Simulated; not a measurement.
A structure of hcp Ti (0 0 1) on silicon (1 1 1), B on 2 of 4 substrate sites at each interface (film strained to the substrate, faces as cut) off equilibrium:

```xyz
68
Lattice="7.7357 0.0000 -0.0780 3.8679 6.6994 -0.0806 -0.9270 0.9585 23.0552" Properties=species:S:1:pos:R:3 pbc="T T T"
B      2.1067     0.6605     0.1942
B      6.5628     0.9818     0.2049
Si     5.0673     5.3696    -0.1442
Si     7.7395     4.8433     0.1435
Si     2.2507     0.6359     2.2821
Si     6.4960     0.6715     2.2385
Si     4.4287     3.6213     1.4923
Si     8.2500     4.2922     2.4281
Si    10.3885     5.1097     3.0441
Si     6.0654     5.0603     2.9748
Si     8.2398     1.9225     3.2264
Si     4.3593     1.7358     3.0903
Si    10.1987     5.1219     5.4033
Si     6.2505     5.0995     5.4078
Si     8.2325     1.7701     5.5260
Si     4.3691     1.7543     5.4449
Si     6.2856     2.8812     6.2542
Si     2.4627     2.8823     6.2707
Si     8.2291     6.2257     6.1747
Si     4.3793     6.2356     6.3024
Si     6.3285     2.8384     8.6217
Si     2.4786     2.8567     8.6224
Si     8.2725     6.2509     8.5918
Si     4.4086     6.2324     8.6842
Si     2.4865     0.6704     9.5391
Si     6.3481     0.6303     9.5270
Si     4.4044     3.9664     9.3928
Si     8.2905     3.9859     9.2902
Si     2.5112     0.7942    12.0511
Si     6.3823     0.5826    12.0254
Si     4.4923     3.8984    11.7171
Si     8.4834     3.7905    11.5840
Si     2.6639     4.9990    12.7967
Si     6.4320     5.1041    12.2483
Si     0.5292     1.6758    13.0505
Si     4.4504     1.8210    13.0403
B      2.5208     4.9112    14.8625
B      6.6844     4.2973    15.5190
Si    -1.1677     2.3512    14.7171
Si     5.2701     0.0396    14.5226
Ti     3.8390     6.8016    15.2347
Ti     8.4540     5.5297    16.4719
Ti     8.1461     4.2803    13.9533
Ti     6.5647     6.5035    14.4472
Ti     4.8729     1.8522    16.4126
Ti     4.7904     4.2121    14.2583
Ti     2.4276     2.5827    14.4791
Ti     9.9359     9.3709    19.0487
Ti     2.2592     1.1019    17.0473
Ti     7.7182     6.8581    18.8834
Ti     2.9260     6.7386    18.0272
Ti     5.6330     4.9944    17.1015
Ti     3.0603     4.0185    16.8840
Ti     0.1123     2.7613    16.8545
Ti     2.7180     5.8844    20.7297
Ti     8.4517     7.8385    21.2952
Ti     8.8794     4.3160    18.9332
Ti     5.0517     5.3044    19.6144
Ti     7.2281     1.8028    21.6375
Ti     3.4402     2.9502    19.5191
Ti     0.9609     1.6009    19.2926
Ti     9.3276     6.2188    23.5218
Ti     3.4108     1.8346    23.8289
Ti     7.6202     4.7767    21.0753
Ti     5.9134     7.2355    21.3490
Ti     5.0286     3.9803    22.2978
Ti     2.1434     3.4688    22.1156
Ti    -0.2192     3.2994    23.9101
```

The numbers are results of PBE (plane waves to 420 eV, PAW), not measurements. Scalar-relativistic, without spin–orbit coupling; the runs are not spin-polarised. Its k-point mesh 4×4×1, Fermi–Dirac width 0.05 eV.

**Question.** What forces act on the atoms (eV/Å, in the order given), and what is the pressure?

**Answer.** 
```
atom      Fx      Fy      Fz
----  ------  ------  ------
B1     0.155   0.159   0.533
B2    -0.178   0.025   0.275
Si3   -0.602   0.154   0.049
Si4    0.041  -0.515   0.196
Si5   -0.016  -0.501   0.136
Si6   -0.273   0.238  -0.065
Si7   -0.214   0.312   0.486
Si8   -0.136   0.412   0.092
Si9    0.437  -0.165  -0.159
Si10  -0.222  -0.219   0.381
Si11   0.163   0.014   0.227
Si12   0.081  -0.015   0.237
Si13   0.088   0.026   0.050
Si14   0.085   0.093  -0.193
Si15   0.059   0.066   0.239
Si16  -0.021  -0.061   0.039
Si17  -0.008   0.162  -0.062
Si18   0.045   0.029  -0.085
Si19  -0.194  -0.139  -0.030
Si20   0.121  -0.140   0.089
Si21   0.030  -0.167   0.166
Si22   0.034  -0.062  -0.032
Si23   0.099   0.070   0.039
Si24   0.006   0.097   0.140
Si25   0.035   0.023   0.472
Si26  -0.112   0.055   0.222
Si27  -0.038   0.037  -0.128
Si28  -0.019  -0.024  -0.263
Si29   0.021   0.085  -1.394
Si30  -0.245   0.050  -0.499
Si31  -0.015   0.035  -0.215
Si32  -0.329   0.073   0.273
Si33  -0.213   0.611  -0.182
Si34   0.143   0.384   0.001
Si35  -0.378  -0.021  -0.454
Si36   0.573  -0.103  -0.261
B37    0.231   0.220  -0.575
B38    0.508  -0.222  -0.329
Si39   0.133   0.707  -0.237
Si40   0.047  -0.716  -0.081
Ti41   0.077   0.285   1.097
Ti42  -0.083   0.032   0.237
Ti43   0.266  -0.397  -0.623
Ti44   0.181  -0.661   0.116
Ti45  -0.385   0.038   0.357
Ti46  -0.174  -0.350  -0.008
Ti47   0.125  -0.381   1.036
Ti48   0.110   0.153  -0.102
Ti49   0.185   0.075  -0.632
Ti50  -0.334   0.022  -0.133
Ti51   0.004  -0.197  -0.200
Ti52  -0.338   0.503   0.895
Ti53  -0.225  -0.219  -0.012
Ti54   0.141  -0.202   0.660
Ti55  -0.240   0.522   0.294
Ti56   0.251   0.005  -0.327
Ti57  -0.143   0.042  -0.539
Ti58   0.037   0.047   0.351
Ti59   0.448   0.150  -0.203
Ti60  -0.152  -0.210  -0.037
Ti61   0.072   0.070   0.298
Ti62   0.272  -0.167  -0.184
Ti63   0.251   0.602  -0.324
Ti64  -0.211  -0.230   0.353
Ti65   0.125  -0.126   0.004
Ti66   0.257  -0.310  -0.491
Ti67  -0.054  -0.101  -0.389
Ti68  -0.386  -0.058  -0.589
```

Pressure: -0.39 GPa.
